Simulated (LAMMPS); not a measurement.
One set-up with several potentials: 320 Ni atoms arriving one at a time, 3 ps apart with 0.2 eV each, on 1019 to 1038 Å² (depending on the potential) of the (001) face of Ni (fcc) held at 860 K.

Interatomic potentials used:
- EAM-type CuNi.eam.alloy: classical MD, pair style eam/alloy, file CuNi.eam.alloy (LAMMPS); Onat and Durukanoglu, J Phys Cond Matt, 26, 035404 (2014)
- EAM-type Ni.adp: classical MD, pair style adp, file Ni.adp (LAMMPS); Mishin et al, Acta Mater, 53, 4029 (2005)
- EAM-type NiAlH_jea.eam.alloy: classical MD, pair style eam/alloy, file NiAlH_jea.eam.alloy (LAMMPS); Moody and Baskes, Modell Sim Mater Sci Eng, 3, 289-307 (1995)
- EAM-type smf7: classical MD, pair style eam, the elements' _smf7.eam files (smf7) (LAMMPS); Foiles, Phys Rev B 32, 7685 (1985)
- EAM-type universal-3 set of Foiles, Baskes and Daw: classical MD, pair style eam, the elements' _u3.eam files (universal-3 set of Foiles, Baskes and Daw) (LAMMPS); Foiles et al, Phys Rev B, 33, 7983 (1986)

```csv
potential,height,roughness
EAM-type CuNi.eam.alloy,3.4 Å,0.74 Å
EAM-type Ni.adp,4.0 Å,1.1 Å
EAM-type NiAlH_jea.eam.alloy,3.3 Å,0.81 Å
EAM-type smf7,3.5 Å,1.1 Å
"EAM-type universal-3 set of Foiles, Baskes and Daw",3.5 Å,1.1 Å
```

Height is the mean height of the column tops above the old surface, and roughness their rms spread, with the surface divided into 6 x 6 columns. All 320 atoms stuck in every run, so a greater height doesn't mean that more was deposited.

Caution: growth rates of MD are many orders above those of real deposition.
